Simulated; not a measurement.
WB (Cmcm, No. 63; structure not from a measured cell) was calculated with PBEsol (PAW).

Settings: plane-wave cutoff 520 eV, 20×20×20 k mesh, Fermi–Dirac smearing of 0.067 eV width, no spin polarisation, scalar-relativistic PAW data made under PBE.

Computed at the level's own relaxed cell.

Elastic tensor (GPa, Voigt notation, ions relaxed):

```
  568.6   268.1   230.6     0.0     0.0     0.0
  268.1   559.4   261.9     0.0     0.0     0.0
  230.6   261.9   584.0     0.0     0.0     0.0
    0.0     0.0     0.0   220.7     0.0     0.0
    0.0     0.0     0.0     0.0   263.6     0.0
    0.0     0.0     0.0     0.0     0.0   241.9
```

### Question
Work out the Voigt, Reuss and Hill averages of the bulk and shear moduli, Young's modulus and Poisson's ratio from the printed constants.

### Answer
K_V = [C11 + C22 + C33 + 2(C12 + C13 + C23)]/9 = [1712.0 + 2 × 760.6]/9 = 359.2 GPa. G_V = [1712.0 − 760.6 + 3 × 726.2]/15 = 208.7 GPa. From the compliances S = C⁻¹, K_R = 359.2 and G_R = 198.5 GPa. Hill means: K = 359.2, G = 203.6 GPa. E = 9KG/(3K + G) = 514 GPa, ν = (3K − 2G)/(6K + 2G) = 0.26, K/G = 1.76.

Note: the relaxation could not lower the start's symmetry, so the cell can be a saddle point above a distorted one.

Spin–orbit coupling is not included.

Static lattice: no zero-point or thermal effects.
